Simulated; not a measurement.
## W: point defects

Take an 8-atom supercell of W in the bcc (W type) structure (space group Im-3m, No. 229; a = 3.184 Å) at its relaxed geometry as the base.

One neutral defect a cell, atoms relaxed at fixed cell.

The values are results of PBE, without spin-orbit coupling, earlier PAW set, not measurements.

```csv
variant,pressure,largest displacement of a host atom from its site in the perfect cell
perfect supercell,-0.2 GPa,–
Ir on a W site,-2.0 GPa,0.07 Å
Li interstitial (started 1.59 Å from the nearest host atom),24.9 GPa,0.36 Å
I on a W site,11.3 GPa,0.07 Å
W interstitial (started 1.68 Å from the nearest host atom),77.3 GPa,1.66 Å
```

The cell is small, so the values are those of an ordered compound at a high defect concentration; dilute-limit values will differ. All final runs are without spin polarisation.
